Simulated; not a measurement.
For Na (bcc (W type), Im-3m) at 275 K, quasi-harmonic lattice dynamics with the program, PBEsol functional, plane-wave PAW gives a volume expansion coefficient α_V = 218.29 × 10⁻⁶ K⁻¹, an isothermal bulk modulus B_T = 6.4 GPa, a molar volume V_m = 23.108 cm³/mol and C_V = 24.85 J/(mol K). The run noted for some of its cells that some bands missed the eigensolver's tolerance.

Question: Work out the Grüneisen parameter, C_P and the adiabatic bulk modulus.

Answer (worked with the unrounded B_T, so the last digits differ slightly from what the rounded value above gives): γ = α_V B_T V_m / C_V = 1.29. C_P − C_V = α_V² B_T V_m T = 1.92 J/(mol K), so C_P = 26.77 J/(mol K). B_S = B_T C_P/C_V = B_T (1 + α_V γ T) = 6.8 GPa.

The PAW data sets were generated under PBE and serve the other functionals too.
